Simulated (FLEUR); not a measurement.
How far to go with the basis cutoff: GaP (R3m, 2 atoms in the cell)

```
GaP
1.0
    0.00000     2.73318     2.73318
    2.73318     0.00000     2.73318
    2.73318     2.73318     0.00000
Ga P
1 1
Direct
  0.00528   0.00528   0.00528
  0.25000   0.25000   0.25000
```

Level of theory: PBE, all-electron FLAPW (FLEUR), scalar-relativistic valence in FLEUR.

Base settings: Kmax = 4.1 1/bohr; GmaxXC = 14.3 1/bohr; xcFunctional = pbe; jspins = 1; l_soc = F; mode = hist; fermiSmearingEnergy = 0.00073499 Htr; mesh (inpgen div1-3) = 3 3 3; inpgen gamma flag = false; Gmax = 14.3 1/bohr.

Moved along: Gmax, GmaxXC.

The second cell is the first with its lattice scaled by 0.98.

The mesh stays at the base's, so the ladder's end is converged at best in this setting alone.

Only quantities that move along the ladder and can be compared are tabulated; the gap is left out on so coarse a mesh.

These are the values that this program gave, and no reference: the default basis lacks the next d shell.

Core times come from one kind of shared machine, to one figure; runs under 30 s give none.

The starting cell has typed, rounded lattice constants, without a prior relaxation at this level. Its lattice was rescaled by up to half a per cent. One atom was moved a little off its site on purpose. Values depend on the basis (sphere radii, cutoffs, local orbitals), which need not be converged.

| Kmax | free energy less the last step's (meV/atom) | energy of the compressed cell less the first (meV/atom) | largest difference of a force vector from the last step's (eV/Å) | core time / last (rough) |
|---|---|---|---|---|
| 2.43 1/bohr | 1936.54 | 114.22 | 0.185 | – |
| 2.59 1/bohr | 1237.18 | -42.27 | 0.126 | – |
| 2.75 1/bohr | 637.86 | 119.03 | 0.078 | – |
| 2.9 1/bohr | 371.12 | 83.38 | 0.054 | – |
| 3.04 1/bohr | 251.91 | 80.43 | 0.037 | – |
| 3.18 1/bohr | 166.42 | 59.04 | 0.027 | – |
| 3.43 1/bohr | 84.73 | 70.18 | 0.018 | – |
| 3.67 1/bohr | 44.17 | 67.90 | 0.013 | – |
| 3.89 1/bohr | 26.57 | 65.53 | 0.010 | 0.3 |
| 4.1 1/bohr | 17.76 | 63.69 | 0.008 | 0.5 |
| 4.3 1/bohr | 12.87 | 62.21 | 0.006 | – |
| 4.49 1/bohr | 8.84 | 61.74 | 0.005 | 0.6 |
| 4.76 1/bohr | 5.11 | 61.78 | 0.003 | 0.5 |
| 5.02 1/bohr | 2.40 | 61.31 | 0.001 | 0.6 |
| 5.42 1/bohr | 0.00 | 60.71 | 0.000 | 1 |

Coarsest Kmax that holds the forces within 0.02 eV/Å of the last step, with all finer ones: 3.43 1/bohr; the step before is off by 0.027 eV/Å.

State of the energy of the compressed cell less the first at the end of the ladder: still drifting one way, by 1.1 meV/atom over the last two steps, so the last step is no safe reference.

Coarsest Kmax that holds the free energy within 2 meV/atom: not settled: the last two steps still differ by 2.4 meV/atom, over half the tolerance, so the ladder does not show it.

Two neighbours can agree and both be off: 4.49 1/bohr and 4.76 1/bohr differ by 0.05 meV/atom in the energy of the compressed cell less the first, yet lie about 1.1 meV/atom from the last step.
